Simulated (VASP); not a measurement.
## SrTe: transverse stress against strain

SrTe (rock salt, Fm-3m, 36.176 Å³/atom and stress up to 0.01 GPa in the relaxed cell, cube axes along x, y and z) under an equal strain ε along x and y, with z held. PBEsol in VASP (plane waves, PAW), 480 eV, 8×8×8 Γ-centred mesh, Gaussian smearing 0.05 eV; ions are relaxed, or left where forces stay under 0.02 eV/Å, within the symmetry of each cell. Stress is positive for a compressed cell.

Here s stands for strain and y for stress zz.

```
strain (%)  stress zz (GPa)
----------  ---------------
-3.00                     ?
-1.50                  0.32
-1.00                  0.21
-0.50                  0.11
0.00                   0.00
0.50                  -0.10
1.00                  -0.20
1.50                  -0.30
```

Fit y of the 7 rows that show it with a straight line. Means: s 0, y 0.006. About the means, the sum of products is -1.4450 and the sum of squares of s is 7.0000; the slope is their ratio. Least squares gives y = 0.006 - 0.2064·s. Residuals (row less fit): 0.004, -0.002, 0.001, -0.006, -0.003, 0.000, 0.004; standard error 0.004 (degrees of freedom: 5). The slope gives the elastic constant 2C12 = 20.6 ± 0.2 GPa (± standard error of the fit, which holds the terms cut off).

### Question
Predict the withheld y at s = -3.00 from the fit, and compare with the calculation.

### Answer
y = 0.006 - 0.2064 × (-3.0) = 0.625 GPa. The calculation gives 0.63 GPa, which the fit meets to the printed digits. The row lies outside the fitted rows, so this is an extrapolation. The scatter of the fitted rows lies at the last printed digit.

Spin-orbit coupling is left out, which can shift these values for the heavy elements here. Rows are the converged runs of the series near zero and its far end, less any whose ions stayed unrelaxed beside relaxed ones; series whose fitted rows scatter by over a few per cent of the range, as at a crossing or softening among them, aren't shown in this form. Most that stay on the fit to the last digits aren't either.
